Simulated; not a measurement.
Starting geometry of a relaxation of a model of amorphous Hf₁₈O₃₇Mg, as a machine-learned potential (CHGNet) left it. It is a model cell: composition and starting density were chosen by hand, and all elements were melted together.

```yaml
crystal:
  lattice:
    - [8.96790, 0.00000, 0.00000]
    - [0.00000, 8.96790, 0.00000]
    - [0.00000, 0.00000, 8.96790]
  atoms:
    - { symbol: Hf, position: [0.92079, 0.97372, 0.81971] }
    - { symbol: Hf, position: [0.83203, 0.11042, 0.17395] }
    - { symbol: Hf, position: [0.63391, 0.47580, 0.09101] }
    - { symbol: Hf, position: [0.26033, 0.10803, 0.46405] }
    - { symbol: Hf, position: [0.42278, 0.29971, 0.82528] }
    - { symbol: Hf, position: [0.93237, 0.69964, 0.14842] }
    - { symbol: Hf, position: [0.40367, 0.42419, 0.44293] }
    - { symbol: Hf, position: [0.65835, 0.18533, 0.58402] }
    - { symbol: Hf, position: [0.23247, 0.95988, 0.06315] }
    - { symbol: Hf, position: [0.45311, 0.85442, 0.70453] }
    - { symbol: Hf, position: [0.06305, 0.31527, 0.69655] }
    - { symbol: Hf, position: [0.74902, 0.53241, 0.75176] }
    - { symbol: Hf, position: [0.40079, 0.76982, 0.34063] }
    - { symbol: Hf, position: [0.25256, 0.62965, 0.94608] }
    - { symbol: Hf, position: [0.86609, 0.40766, 0.39845] }
    - { symbol: Hf, position: [0.13826, 0.31028, 0.09235] }
    - { symbol: Hf, position: [0.09715, 0.65144, 0.57779] }
    - { symbol: Hf, position: [0.80806, 0.82179, 0.48167] }
    - { symbol: O, position: [0.99059, 0.53307, 0.75164] }
    - { symbol: O, position: [0.03302, 0.16104, 0.86069] }
    - { symbol: O, position: [0.77819, 0.01320, 0.97869] }
    - { symbol: O, position: [0.77939, 0.19223, 0.39226] }
    - { symbol: O, position: [0.64517, 0.25844, 0.14571] }
    - { symbol: O, position: [0.78371, 0.60735, 0.97660] }
    - { symbol: O, position: [0.43456, 0.51119, 0.98295] }
    - { symbol: O, position: [0.29571, 0.75166, 0.14102] }
    - { symbol: O, position: [0.63926, 0.36392, 0.87366] }
    - { symbol: O, position: [0.78783, 0.55863, 0.24842] }
    - { symbol: O, position: [0.01124, 0.72467, 0.36816] }
    - { symbol: O, position: [0.48347, 0.19526, 0.42995] }
    - { symbol: O, position: [0.28715, 0.29430, 0.62231] }
    - { symbol: O, position: [0.50243, 0.54723, 0.28193] }
    - { symbol: O, position: [0.35408, 0.87490, 0.89741] }
    - { symbol: O, position: [0.48980, 0.09708, 0.72681] }
    - { symbol: O, position: [0.82973, 0.32689, 0.63893] }
    - { symbol: O, position: [0.61799, 0.71817, 0.74077] }
    - { symbol: O, position: [0.27244, 0.30192, 0.28078] }
    - { symbol: O, position: [0.29057, 0.61594, 0.45263] }
    - { symbol: O, position: [0.09212, 0.54481, 0.09129] }
    - { symbol: O, position: [0.58085, 0.82943, 0.45444] }
    - { symbol: O, position: [0.97630, 0.82399, 0.65183] }
    - { symbol: O, position: [0.82136, 0.89765, 0.26106] }
    - { symbol: O, position: [0.30555, 0.90082, 0.53001] }
    - { symbol: O, position: [0.06650, 0.08833, 0.15194] }
    - { symbol: O, position: [0.06467, 0.43574, 0.48704] }
    - { symbol: O, position: [0.80170, 0.60047, 0.53252] }
    - { symbol: O, position: [0.06386, 0.12905, 0.55172] }
    - { symbol: O, position: [0.34203, 0.99398, 0.26357] }
    - { symbol: O, position: [0.04831, 0.83236, 0.97595] }
    - { symbol: O, position: [0.20930, 0.39336, 0.87792] }
    - { symbol: O, position: [0.93824, 0.32162, 0.19135] }
    - { symbol: O, position: [0.76511, 0.99682, 0.64385] }
    - { symbol: O, position: [0.33838, 0.17310, 0.01098] }
    - { symbol: O, position: [0.27470, 0.67443, 0.72566] }
    - { symbol: O, position: [0.54992, 0.41190, 0.61647] }
    - { symbol: Mg, position: [0.45846, 0.17471, 0.20531] }
```

These are PBE, scalar-relativistic without spin-orbit coupling (plane waves to 420 eV, PAW) values and carry that method's errors. Sampling: the zone centre alone; Fermi-Dirac width 0.02 eV; no spin polarisation. The cell may change its volume and shape.

Bonds are counted up to Hf-Hf 3.34 Å, Hf-O 2.58 Å, Hf-Mg 3.27 Å, O-O 1.58 Å, O-Mg 2.48 Å, Mg-Mg 3.19 Å. Two cations that share two anions don't count as bonded, nor two that share one unless they lie closer than Hf-Hf 3.25 Å, Hf-Mg 3.18 Å, Mg-Mg 3.10 Å.

Q: What does the relaxation do?

A: The energy falls by 41 meV/atom in 35 steps, and the largest force component goes from 0.39 to 0.024 eV/Å. Self-consistency was reached. The volume changes by +2.2 %, to 737.1 Å³ (the energy change holds a step of up to some meV/atom where a fresh plane-wave basis is taken at the new cell). Stress components of up to 0.1 GPa stay. Mean coordination at one set of cut-offs (metal atoms count anions alone where O, N, F or Cl are present): Hf 6.11 to 6.11, O 3.11 to 3.14, Mg 5.00 to 6.00.

Q: Which 12 atoms move most, and how (Å, apart from the cell's own change and a common shift)?

A: 
```
atom     dx     dy     dz
----  -----  -----  -----
O33    1.03   0.47   1.00
O54   -0.08   0.98   0.97
O55    0.69   0.22  -0.98
O23   -0.87   0.30  -0.57
O19    0.89   0.19   0.01
O27   -0.22  -0.12  -0.76
Hf10  -0.01   0.18   0.73
Hf4    0.45  -0.19   0.39
O53   -0.42  -0.36  -0.16
Mg56   0.01  -0.43  -0.20
Hf12  -0.38   0.09  -0.22
O47    0.42   0.08  -0.12
```
